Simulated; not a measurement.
A 48-atom cell of Ti on the Si site in TiSi2 (Fddd), charge 0, off equilibrium (a step of a relaxation). All values below come from PBE, PAW (plane waves to 420 eV). 4×5×4 shifted k-points, no spin polarisation. The relaxation began from host sites. No random moves were made, so the site's symmetry is held.

```
48
Lattice="9.610 0.000 0.000 0.000 8.265 0.000 0.000 0.000 8.567" Properties=species:S:1:pos:R:3 pbc="T T T"
Ti     0.000    -0.044     4.283
Ti     0.000     4.287     0.000
Ti     1.235     2.061     6.340
Ti     1.205     6.175     2.149
Ti     2.465    -0.021     0.024
Ti     2.395     4.122     4.259
Ti     3.608     2.086     2.136
Ti     3.604     6.208     6.425
Ti     0.000     1.413     0.000
Si     0.000     2.774     4.283
Si     0.000     5.464     4.283
Si     0.000     6.942     0.000
Si     1.212     0.690     2.176
Si     1.169     3.384     2.109
Si     1.224     4.869     6.406
Si     1.198     7.581     6.443
Si     2.421     1.326     4.261
Si     2.366     2.761    -0.028
Si     2.417     5.475    -0.004
Si     2.402     6.912     4.293
Si     3.623     0.723     6.420
Si     3.599     3.418     6.417
Si     3.611     4.853     2.137
Si     3.608     7.543     2.163
Ti     4.805    -0.006     4.283
Ti     4.805     4.107     0.000
Ti     6.002     2.086     6.431
Ti     6.006     6.208     2.142
Ti     7.145    -0.021    -0.024
Ti     7.215     4.122     4.308
Ti     8.375     2.061     2.226
Ti     8.405     6.175     6.418
Si     4.805     1.363     0.000
Si     4.805     2.783     4.283
Si     4.805     5.482     4.283
Si     4.805     6.921     0.000
Si     5.987     0.723     2.147
Si     6.011     3.418     2.150
Si     5.999     4.853     6.430
Si     6.002     7.543     6.403
Si     7.189     1.326     4.305
Si     7.244     2.761     0.028
Si     7.193     5.475     0.004
Si     7.209     6.912     4.274
Si     8.398     0.690     6.390
Si     8.441     3.384     6.458
Si     8.386     4.869     2.161
Si     8.412     7.581     2.124
```

**Question.** Which atoms (counted from 1) feel the largest forces, and how much energy is still released from this step to the end of the relaxation?

**Answer.** 
```json
[
 {"atom": "Ti2", "Fx": "0.00", "Fy": "-0.47", "Fz": "0.00", "size (eV/Å)": "0.47"},
 {"atom": "Ti5", "Fx": "-0.37", "Fy": "0.10", "Fz": "-0.18", "size (eV/Å)": "0.42"},
 {"atom": "Ti29", "Fx": "0.37", "Fy": "0.10", "Fz": "0.18", "size (eV/Å)": "0.42"},
 {"atom": "Si12", "Fx": "0.00", "Fy": "0.25", "Fz": "0.00", "size (eV/Å)": "0.25"}
]
```
From this step on, relaxation lowers the energy by a further 0.050 eV.
